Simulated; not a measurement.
## Si on the (111) surface of silicon (2x2 Si adatom at T4; a constructed slab, bottom: 4 H on 4 bottom sites), one in a cell of 52 Å², started at the site 'over Si at depth 1.3 Å'

Computed with PBE (plane waves to 420 eV, PAW).

Slab: 38 atoms, 12.9 Å thick at the start with caps and adatoms under the adsorbate (thin: gaps and levels are the slab's own); k 3x3x1, smearing 0.01 eV, dipole-corrected; 20 atoms held, the rest relaxed; held to the start's symmetry, so lower structures may exist; spin-polarised, no spin-orbit, no U, no dispersion correction. The starting moment vanished. At the end it is bonded to 2 Si. In PBE it is, or lies within 0.03 eV of, the lowest of the starts that converged.

```json
{
  "energy_of_the_end_state_in_which_the_adsorbate_broke_or_entered_a_bond_of_the_host_against_an_atom_of_silicon": "1.01 eV",
  "gap_of_the_slab_on_its_k_mesh": "0.39 eV",
  "highest_filled_level_below_the_top_vacuum_level": "4.90 eV",
  "change_of_the_step_from_the_bottom_to_the_top_vacuum_level_against_the_clean_slab": "-0.054 eV",
  "energy_released_by_relaxation": "0.35 eV",
  "height of the binding atom over the mean of the host atoms within 0.3 Å of the top one": "0.957 Å",
  "magnetic_moment_of_the_cell": "0.00 μB",
  "largest_move_of_a_host_atom": "0.44 Å",
  "caution": "the clean host was not checked against rearrangement in a larger or rattled cell",
  "cost": "roughly 20 core-minutes"
}
```

A negative adsorption energy means that the adsorbate is more stable on the surface than in its reference.
